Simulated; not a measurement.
Take KTaO3 in the cubic perovskite structure (space group Pm-3m, No. 221; a = 4.024 Å) as the base. Axes: x, y, z lie along the cube axes.

Calculations: Kohn–Sham DFT with the PBE functional, run with PAW and 420 eV plane waves, scalar-relativistic without spin-orbit coupling.

Strains are applied to the cell and any free atomic positions relax; under biaxial strain the out-of-plane vector relaxes too.

One change was made to it. Results:

```csv
quantity,base,after
band gap,2.16 eV,2.05 eV
electron mass,–,"0.49 mₑ out of plane, 0.38 mₑ in plane (at Γ)"
```

Question: Name the change that was made.
(A) biaxial strain +2.00 %, plane normal [111], relaxed out of plane
(B) biaxial strain +1.50 %, plane normal [111], relaxed out of plane
(C) biaxial strain +0.50 %, plane normal [111], relaxed out of plane

Answer: B, biaxial strain +1.50 %, plane normal [111], relaxed out of plane. For comparison, the band gap in the other runs: biaxial strain +0.50 %, plane normal [111], relaxed out of plane gives 2.13 eV; biaxial strain +2.00 %, plane normal [111], relaxed out of plane gives 2.01 eV.

Spin-orbit coupling, missing from the scalar runs, can matter with Ta. Effective masses come from finite differences of ±0.01 Å⁻¹. No phonon test of stability was made.
